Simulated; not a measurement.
Starting structure for Ag on the 1x1 (0001) surface of hcp Ti, one in a 2x2 cell, started at the site 'hollow Ti-Ti-Ti over Ti at depth 2.2 Å'.

```
CELL_PARAMETERS angstrom
      5.87727     0.00000     0.00000
     -2.93864     5.08987     0.00000
      0.00000     0.00000    26.00000
ATOMIC_POSITIONS crystal
  Ti 0.33333 0.16667 0.36988
  Ti 0.33333 0.66667 0.36988
  Ti 0.83333 0.16667 0.36988
  Ti 0.83333 0.66667 0.36988
  Ti 0.16667 0.33333 0.45305
  Ti 0.16667 0.83333 0.45305
  Ti 0.66667 0.33333 0.45305
  Ti 0.66667 0.83333 0.45305
  Ti 0.33333 0.16667 0.54695
  Ti 0.33333 0.66667 0.54695
  Ti 0.83333 0.16667 0.54695
  Ti 0.83333 0.66667 0.54695
  Ti 0.16667 0.33333 0.63012
  Ti 0.16667 0.83333 0.63012
  Ti 0.66667 0.33333 0.63012
  Ti 0.66667 0.83333 0.63012
  Ag 0.33333 0.16667 0.73166
```

Calculation: PBE (plane waves to 420 eV, PAW).

Model: 17-atom slab, 6.8 Å thick at the start under the adsorbate (thin: gaps and levels are the slab's own), 6x6x1 mesh, Fermi-Dirac 0.1 eV, dipole correction, 8 atoms held, the rest relaxed; held to the start's symmetry, so lower structures may exist; no spin, no spin-orbit, no U, no dispersion correction. Held atoms (counted from 1): 1, 2, 3, 4, 5, 6, 7, 8.

**Question.** Which atoms move most when this structure relaxes, how far, and what energy is gained?

**Answer.** the energy falls by 0.42 eV. At the end it is bonded to 3 Ti. In PBE this state lies 0.04 eV over the lowest of the starts that converged ('hollow Ti-Ti-Ti'). Moves over a fifth of the largest (Å, atoms counted from 1):

| atom | Δx | Δy | Δz |
|---|---|---|---|
| Ag17 | 0.00 | 0.00 | -0.48 |
| Ti16 | 0.00 | 0.00 | 0.12 |

Path of the relaxation:

```csv
step,E − E_final (eV),largest force component (eV/Å)
1,0.418,1.305
2,0.144,0.957
3,0.013,0.178
4,0.005,0.129
5,0.000,0.006
6,0.000,0.006
```
